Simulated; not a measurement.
Antifluorite Li2Se

Computed with HSE06-D3(BJ) (PAW).

Run with plane-wave cutoff 460 eV, 8×8×8 k mesh, Fermi–Dirac smearing 0.01 eV, scalar-relativistic PAW data made under PBE.

Cell: relaxed at this level.

```yaml
equilibrium_volume_per_atom: 16.27 Å³/atom
bulk modulus B0: 42.4 GPa
lattice_parameter_a: 5.802 Å
band_gap: 3.73 eV (on the SCF k mesh) (indirect)
smallest_direct_gap_on_the_k_points_sampled: 4.84 eV
pressure derivative B′ of the bulk modulus: 3.9
```

Measured, for comparison: equilibrium volume per atom 18.02 Å³/atom, lattice constant a 6.002 Å (temperature not stated, not corrected to a static lattice; as tabulated in Syrotyuk et al. (2015), arXiv:1510.06546). Computed (rounded) less measured: equilibrium volume per atom -9.7 %, lattice constant a -3.3 %.

Spin–orbit coupling is not included.

Static lattice: no zero-point or thermal effects.

It cost roughly 15 core-minutes of CPU time.
